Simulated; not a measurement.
Point defect N vacancy (V_N) in the NiAs-type model of WN (P6_3/mmc)

The numbers are results of PBE, PAW (plane waves to 420 eV), not measurements. Cell and caveats: 96-site cell; 4×4×3 shifted k-points; start: the N site; no spin–orbit coupling; finite-size errors of tenths of an eV; the relaxation kept the symmetry of the starting site; flagged in the runs: a host that isn't quite at rest in this cell.

Neighbours after relaxation, in Å: of the emptied site: W 2.17, W 2.17, W 2.17, W 2.17, W 2.18, W 2.18.

Formation energies E_f are those of the neutral cell. Chemical conditions: N-rich (Δμ(N) = 0.00 eV; only phases computed here count, gases as isolated molecules at 0 K); W-rich (Δμ(N) = -0.34 eV; only phases computed here count, gases as isolated molecules at 0 K). Reference phases: N: N2 molecule in a box.

| charge | moment (μB) | largest move off a lattice site (Å) | E_f, N-rich (eV) | E_f, W-rich (eV) |
|---|---|---|---|---|
| 0 | not spin-polarised | 0.03 | 1.17 | 0.83 |

Flagged in the runs: a host that isn't quite at rest in this cell.

All states together cost about 90 core-minutes (a rough figure).
